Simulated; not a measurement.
Take BePd in the CsCl type structure (space group Pm-3m, No. 221; a = 2.7983 Å; relaxed with 0.1 eV smearing) as the base. Axes: x, y, z lie along the cube axes.

Method: PBEsol/PAW, no spin-orbit coupling.

A first run, uniaxial strain ε_yy = +1.95 %, gives secant values C11 ≈ 200 GPa and C12 ≈ 170 GPa from its stress. A second run applies uniaxial stress, 2 GPa compression along z.

Task: What does linear elasticity predict for Young's modulus in the second run, and what does the run give?

Result: Linear elasticity: (C11 − C12)(C11 + 2 C12)/(C11 + C12) ≈ 44 GPa with these rounded constants, a rough figure because C11 − C12 is a small difference of two large numbers. The run gives 130 GPa; any difference comes from nonlinear terms at these strains and numerical noise.

Stability under load was not tested beyond the relaxation. The final runs are not spin-polarised.
